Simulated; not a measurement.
A computed series for InS: pressure series

Take InS (space group Pnnm, No. 58; a = 4.878 Å, b = 10.688 Å, c = 3.999 Å) as the base.

Cell and atoms are relaxed at each pressure.

Method: DFT with PBE, PAW potentials and a 420 eV plane-wave cutoff, spin-orbit coupling left out, earlier PAW set.

Notes on the quantities. enthalpy: H = E + PV relative to the base's energy.

| variant | enthalpy | volume per atom | band gap |
|---|---|---|---|
| base | – | 26.06 Å³ | 1.53 eV |
| pressure −2 GPa | -0.39 eV/atom | 34.69 Å³ | 0.31 eV |
| pressure −1 GPa | -0.18 eV/atom | 31.39 Å³ | 1.04 eV |
| pressure 1.8 GPa | +0.28 eV/atom | 23.66 Å³ | 0.95 eV |
| pressure 4.2 GPa | +0.62 eV/atom | 22.08 Å³ | 0.54 eV |
| pressure 9 GPa | +1.25 eV/atom | 20.40 Å³ | zero |
| pressure 18 GPa | +2.35 eV/atom | 18.85 Å³ | zero |
| pressure 30 GPa | +3.71 eV/atom | 17.45 Å³ | zero |
| pressure 45 GPa | +5.28 eV/atom | 16.20 Å³ | zero |
| pressure 60 GPa | +6.75 eV/atom | 15.20 Å³ | zero |

A case with no gap was solved on a k-mesh chosen for an insulator, which is coarse for it. The axis ratios change strongly under both tension and compression (a = 6.43 Å at −2 GPa, 3.87 Å at 9 GPa), so the cell there is far from its starting form. At 45 and 60 GPa the relaxed structure is Immm (No. 71); the other rows are Pnnm, with the atoms at 18 and 30 GPa already close to the Immm positions. Load acts through the strain it causes; cell and atoms are relaxed under it. No phonon test of stability was made. Competing high-pressure phases were not computed. The base started in P2_1/c and relaxed to Pnnm at this level. The final runs are not spin-polarised. The zero or small gap of InS under pressure 9 GPa, InS under pressure 18 GPa, InS under pressure 30 GPa and InS under pressure 45 GPa can change with the level of theory.
